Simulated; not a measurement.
Functionals compared on SiH2 on the (100) surface of silicon (p(2x2) alternately buckled dimers; a constructed slab, bottom: dihydride, held), one in a cell of 60 Å², started at the site 'hollow Si-Si-Si-Si over Si at depth 3.0 Å', in the program (plane waves, PAW). The structure was relaxed with PBE; the other rows are single points on it, each with its references at the same level. Cutoff 420 eV.

Slab: 43 atoms, 10.6 Å thick at the start with caps and adatoms under the adsorbate (thin: gaps and levels are the slab's own); k 3x3x1, smearing 0.01 eV, dipole-corrected; 20 atoms held, the rest relaxed; no symmetry held; no spin, no spin-orbit, no U, no dispersion correction. At the end it is bonded to 2 Si. In PBE it is, or lies within 0.03 eV of, the lowest of the starts that converged. These notes are the PBE run's. Adsorption energies are against SiH4(g) − H2(g). A negative adsorption energy means that the adsorbate is more stable on the surface than in its reference.

```
functional  adsorption energy (eV)  rough cost of the single point
----------  ----------------------  ------------------------------
PBE                          -0.61                               –
RPBE                         -0.48          roughly 3 core-minutes
```

The program is a first-principles code.
